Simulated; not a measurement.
**A constructed model of the (111)B surface of zinc-blende InP (in the relaxation 3 P–P bonds formed), P-terminated, 2x2 P adatom at H3 (bottom of the slab: 3 H on 4 bottom sites)**

Computed with r2SCAN, at the PBE geometry (plane waves to 500 eV, PAW).

Set-up: 36 atoms, 13.9 Å thick at the start with caps and adatoms (thin: gaps and levels are the slab's own); mesh 3x3x1; 0.025 eV smearing; dipole correction on; single point; on the structure that PBE left under its start's symmetry; no spin, no spin-orbit, no U. In PBE it is, or lies within 0.01 eV a 1x1 cell of, the lowest of the 3 structures of its composition computed so far; subsurface sites and larger cells were not tried.

| Quantity | Value |
|---|---|
| gap of the slab on its k-mesh | 0.49 eV |
| highest filled level below the top vacuum level | 5.23 eV |
| cost | around 6 core-minutes (rough) |
